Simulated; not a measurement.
A junction of AlN and ZnO (wurtzite type) with the (10-10) plane, the lattice of AlN, an extra in-plane strain of +3 %, plain interfaces has a valence offset of -0.45 eV and a conduction offset of -2.95 eV (ZnO less AlN; cell of 4/4 layers).

Plane-wave PAW runs of the program at 420 eV without spin–orbit coupling: superlattices relaxed at PBE give the line-up of the potential, and HSE06 the edges of the strained bulks, on coarser meshes and at the points of PBE's edges. Conduction edges are the lowest valleys, and lattices are PBE's, which mostly lie over measured ones. Materials are held in the type named, stable or not, and perovskites are cubic and untilted by symmetry.

The pair is picked from cases where an offset moves by 0.05 eV or more; larger jumps than 0.2 eV per 1 % of strain, or 0.6 eV, are left out as doubtful line-ups.

How do they change on going to an extra in-plane strain of 0 %, all else kept?

The valence offset stays within 0.05 eV, at -0.41 eV, and the conduction offset moves by -0.41 eV to -3.36 eV.
